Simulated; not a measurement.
# A computed series for Bi: response to strain

Start from Bi (space group R-3m, No. 166; a = 4.533 Å, c = 11.653 Å (hexagonal axes); relaxed with 0.1 eV smearing). Axes: x lies along a and z along c of the hexagonal cell.

Strains are applied to the cell and any free atomic positions relax; under biaxial strain the out-of-plane vector relaxes too.

Computed with Kohn–Sham DFT with the PBE-D3(BJ) functional, run with PAW and 420 eV plane waves, without spin-orbit coupling, earlier PAW set.

Notes on the quantities. energy relative to the base: free energy F.

```json
[
 {"variant": "base", "volume per atom": "34.56 Å³", "space group": "R-3m (No. 166)", "energy relative to the base": "0 meV/atom"},
 {"variant": "biaxial strain +0.33 %, plane normal [001], relaxed out of plane", "volume per atom": "[?]", "space group": "R-3m (No. 166)", "energy relative to the base": "+0.1 meV/atom"},
 {"variant": "isotropic strain +5.10 %", "volume per atom": "40.13 Å³", "space group": "R-3m (No. 166)", "energy relative to the base": "+83 meV/atom"},
 {"variant": "uniaxial strain ε_xx = −3.93 %", "volume per atom": "33.21 Å³", "space group": "C2/m (No. 12)", "energy relative to the base": "+12 meV/atom"},
 {"variant": "uniaxial strain ε_yy = −1.05 %", "volume per atom": "34.20 Å³", "space group": "C2/m (No. 12)", "energy relative to the base": "+0.9 meV/atom"},
 {"variant": "uniaxial strain ε_yy = +0.83 %", "volume per atom": "34.85 Å³", "space group": "C2/m (No. 12)", "energy relative to the base": "+0.5 meV/atom"}
]
```

Q: Complete the table.

A: 
- biaxial strain +0.33 %, plane normal [001], relaxed out of plane, volume per atom: 34.63 Å³

Stability against distortions was not tested.
